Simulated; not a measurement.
Charge-transition levels above the valence-band maximum in zinc-blende BN (eV), with each charge state at its own geometry relaxed with PBE and evaluated with PBE, r2SCAN. Host gaps: PBE 4.46 eV, r2SCAN 4.99 eV. Set-up: 64-site cell; 2×2×2 shifted k-points; charged states image-corrected; no Hubbard U; energies good to tenths of an eV; flagged in the runs: for some of the defects a doubtful potential alignment, a strain field that reaches the edge of the cell.

| defect | x: PBE (eV) | y: r2SCAN (eV) |
|---|---|---|
| Ni on the B site (+1/0) | 0.34 | 0.19 |
| C interstitial started as a split pair with N (+1/0) | 1.72 | 1.99 |
| C on the B site (0/−1) | 4.22 | 4.65 |
| C on the B site (broken-bond start) (0/−1) | 4.22 | 4.65 |
| C on the B site (+1/0) | 4.33 | 4.49 |
| C on the B site (broken-bond start) (+1/0) | 4.33 | 4.49 |
| C interstitial started as a split pair with N (0/−1) | 3.41 | ? |

Problem. Fit a straight line to the 6 complete rows and predict the last. The two broken-bond starts give the same levels as C placed on the B site, so those two points count twice and only four are distinct.

Solution. Means: x = 3.193, y = 3.410; Sxx = 15.004, Sxy = 16.281. Slope 16.281 / 15.004 = 1.09, intercept 3.410 − 1.09 × 3.193 = -0.07 eV; the rows scatter by 0.18 eV about the line, and R² = 0.99. Prediction: -0.07 + 1.09 × 3.41 = 3.65 eV. The calculation gave 3.46 eV, 0.19 eV below the line, within twice its scatter.
